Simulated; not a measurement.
**ZnS: response to strain**

Take ZnS in the wurtzite structure (space group P6_3mc, No. 186; a = 3.845 Å, c = 6.306 Å) as the base. Axes: x lies along a and z along c of the hexagonal cell.

Strains are applied to the cell and any free atomic positions relax; under biaxial strain the out-of-plane vector relaxes too.

Level of theory: PBE (plane waves to 420 eV, PAW, scalar-relativistic without spin-orbit coupling), earlier PAW set.

| biaxial strain, plane normal [001], relaxed out of plane (%) | band gap (eV) |
|---|---|
| 0 | 2.07 |
| 0.45 | ? |
| 0.59 | 2.06 |
| 3.15 | 1.85 |

**Question.** Fit E_g = E₀ + Dε (ε in %) to the rows shown and predict the withheld row.

**Answer.** Least squares on the printed values gives E₀ = 2.08 eV, D = -73.5 meV per % of strain (largest residual 0.02 eV); this predicts 2.05 eV, and the run gives 2.06 eV, a difference within the fit's largest residual. The rows don't lie on a line, though: the gap hardly falls up to 0.59% and falls faster beyond, so D is an average over the range and overstates the slope at small strain.

Stability against distortions was not tested.

The program is a quantum-chemistry and plane-wave code.
